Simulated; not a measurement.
# GaN: alloy series

Start from GaN in the wurtzite structure (space group P6_3mc, No. 186; a = 3.183 Å, c = 5.185 Å).

The other end (x = 1) is AlN in the wurtzite structure (space group P6_3mc, No. 186): 10.46 Å³/atom, gap 4.09 eV with PBEsol.

Al replaces a fraction x of Ga; each row is one arrangement (x, atoms in the cell, starting space group or random), fully relaxed.

Levels (PAW): PBEsol (420 eV, no spin-orbit coupling); HSE06 (420 eV, without spin-orbit coupling).

Band gaps by level, all at the geometries relaxed with PBEsol:

| case | PBEsol | HSE06 |
|---|---|---|
| base | 1.88 eV | 3.19 eV |
| x(Al) = 0.25, 8 atoms, Pm | 2.36 eV | 3.70 eV |
| x(Al) = 0.5, 8 atoms, Cm | 2.89 eV | 4.26 eV |
| x(Al) = 0.5, 8 atoms, Pmn2_1 | 2.87 eV | 4.24 eV |
| x(Al) = 0.75, 8 atoms, P3m1 | 3.28 eV | 4.67 eV |

Single points use the geometry relaxed with PBEsol. Each cell is one ordered arrangement of few atoms, which overstates ordering effects compared with a random alloy. Whether these cells are dynamically stable was not tested.
